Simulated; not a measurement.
# Response to strain in ZnO

Consider ZnO in the wurtzite structure (space group P6_3mc, No. 186; a = 3.2300 Å, c = 5.2144 Å). Axes: x lies along a and z along c of the hexagonal cell.

Strains are applied to the cell and any free atomic positions relax; under biaxial strain the out-of-plane vector relaxes too.

Calculations: PBEsol/PAW, without spin-orbit coupling.

| variant | volume per atom | band gap |
|---|---|---|
| base | 11.78 Å³ | 0.70 eV |
| biaxial strain −3.00 %, plane normal [001], relaxed out of plane | 11.41 Å³ | ? |
| biaxial strain −2.40 %, plane normal [001], relaxed out of plane | ? | ? |
| biaxial strain −1.80 %, plane normal [001], relaxed out of plane | 11.56 Å³ | 0.68 eV |
| biaxial strain −1.20 %, plane normal [001], relaxed out of plane | 11.63 Å³ | ? |
| biaxial strain −0.60 %, plane normal [001], relaxed out of plane | 11.71 Å³ | 0.70 eV |

Q: Some entries are withheld; estimate them.

A: 
- biaxial strain −3.00 %, plane normal [001], relaxed out of plane, band gap: 0.65 eV
- biaxial strain −2.40 %, plane normal [001], relaxed out of plane, volume per atom: 11.48 Å³
- biaxial strain −2.40 %, plane normal [001], relaxed out of plane, band gap: 0.66 eV
- biaxial strain −1.20 %, plane normal [001], relaxed out of plane, band gap: 0.69 eV

No phonon test of stability was made.
